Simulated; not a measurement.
Consider Sb2Te3 in the Bi2Te3 type structure (space group R-3m, No. 166).

Sb$_{2}$Te$_{3}$ is modelled in the trigonal space group R-3m, hexagonal axes (No. 166), Pearson symbol hR5. Lattice parameters: a = 4.276 Å, b = 4.276 Å, c = 29.826 Å, α = 90.00°, β = 90.00°, γ = 120.00°. Sb on 6c has 6 Te at 3.005–3.153 Å (octahedral). Te1 on 3a sees 6 Sb at 3.153 Å (octahedral). Te2 on 6c sees 3 Sb at 3.005 Å (trigonal pyramidal). (Neighbours: up to the widest gap in distance over summed covalent radii, below 1.35, at either atom.)
(The calculation used a cell of 5 atoms; values per cell refer to that cell.)

Calculations: plane-wave PAW DFT at the PBE-D3(BJ) level (unnamed code 420 eV), without spin-orbit coupling, earlier PAW set.

Before the change:

- Volume per atom = 31.49 Å³

It is then changed as follows: the layers are restacked (two layers a cell, second turned by 180° and shifted by a/√3 one way, start P6_3mc; a/√3 is a third of the long diagonal of a hexagonal layer's cell, and shifts in brackets are in units of the in-plane vectors) and relaxed.

Starting cell:

```xyz
10
Lattice="-2.1382 -3.7035 0.0000 -2.1382 3.7035 0.0000 0.0000 0.0000 -19.8839" Properties=species:S:1:pos:R:3 pbc="T T T"
Te    -2.1382     1.2345     0.0000
Sb    -2.1382    -1.2345   -18.1704
Te     0.0000     0.0000   -16.2101
Sb    -2.1382     1.2345   -14.2497
Te    -2.1382    -1.2345   -12.5363
Te    -4.2764     0.0000    -9.9419
Sb    -2.1382    -1.2345    -8.2285
Te    -2.1382     1.2345    -6.2681
Sb    -4.2764     0.0000    -4.3078
Te    -2.1382    -1.2345    -2.5944
```

Problem. Predict the new energy per atom relative to the base and the new volume per atom.

Solution. The energy rises slightly, by less than 0.01 eV per atom (no finer figure is given, as the k-meshes differ); the volume per atom rises by 0.33 Å³ (31.49 Å³ → 31.82 Å³).

With Sb and Te present, leaving out spin-orbit coupling can change the band edges. Stability against distortions was not tested. The zero or small gap of Sb2Te3 can change with the level of theory.
